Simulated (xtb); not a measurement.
xtb 6.7.1, GFN1-xTB: CO[Si](C)(N[SiH2]C)OC, 24 atoms. The geometry is a generated start, not checked to be a minimum at this level.

```
Quantity                                                                                                       Result
------------------------  -------------------------------------------------------------------------------------------
method                                                                                                       GFN1-xTB
--acc                                                                                                     1 (default)
--etemp (K)                                                                                             300 (default)
detailed input (--input)  none: ANC optimiser, Lindh (1995) Hessian, microcycle=20, maxdispl=1.0, hlow=0.01 (default)
basis functions                                                                                                    78
valence electrons                                                                                                  56
```

```xyz
24

Si     2.2128    -0.9022     0.5003
C      2.8868     0.7310    -0.1809
N      0.5126    -0.7503     0.8076
Si    -0.7275    -0.1228    -0.2413
C     -0.9050    -1.1687    -1.8104
O     -2.1027     0.0192     0.6343
C     -2.8730    -1.0132     1.1773
O     -0.3785     1.3576    -0.7988
C     -0.2869     2.5408    -0.0519
H      2.8036    -1.2357     1.8054
H      2.4703    -1.9840    -0.4693
H      3.8950     0.6140    -0.5678
H      2.9173     1.5030     0.5829
H      2.2556     1.0921    -0.9873
H      0.1811    -1.2421     1.6227
H     -1.0513    -2.2150    -1.5634
H     -0.0166    -1.0992    -2.4277
H     -1.7494    -0.8468    -2.4117
H     -3.3414    -1.6003     0.3831
H     -3.6492    -0.5595     1.7956
H     -2.2660    -1.6817     1.7933
H     -1.2629     2.8064     0.3617
H      0.4215     2.4273     0.7704
H      0.0538     3.3301    -0.7240
```

The structure is relaxed from this start with --opt LEVEL for the levels crude, sloppy, loose, lax, normal, tight, vtight, extreme, once each. Up to the end of the extreme run atoms move by at most 0.76 Å along an axis.

Question: Choose the cheapest level whose final energy lies within 1 meV of that of extreme.

Answer: normal: 31 cycles against 68, ending 0.40 meV above.

| level | cycles | energy above the extreme run (meV) | gradient norm (eV/Å) |
|---|---|---|---|
| crude | 11 | 24 | 0.34 |
| sloppy | 14 | 13 | 0.24 |
| loose | 17 | 8.5 | 0.17 |
| lax | 24 | 3.6 | 0.096 |
| normal | 31 | 0.40 | 0.034 |
| tight | 35 | 0.21 | 0.015 |
| vtight | 60 | 0.012 | 0.0011 |
| extreme | 68 | — | 0.00090 |
